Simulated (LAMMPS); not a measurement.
Chemical order in Cu (fcc) with 50 % of Cu sites Pt, bulk, by atom swaps with MD.

Computed with classical MD, pair style eam, the elements' _u3.eam files (universal-3 set of Foiles, Baskes and Daw) (LAMMPS).

```csv
T (K),"Warren-Cowley parameter Cu-Pt, first shell (negative: neighbours more often than at random; error set to 0.002 at least)",energy change
340,-0.193 ± 0.002,-29 meV/atom
850,-0.142 ± 0.003,-20 meV/atom
1190,-0.118 ± 0.002,-19 meV/atom
```

Each run starts from a random arrangement on the fcc sites, from which the energy change is counted, and makes about 17 swap attempts per atom. The 340 K row may therefore not have reached equilibrium. Real CuPt orders at low temperature into alternating close-packed planes of Cu and Pt, in which each atom has as many like as unlike nearest neighbours; these rows don't show that order.

The ± values are statistical; the model's systematic error is not in them.
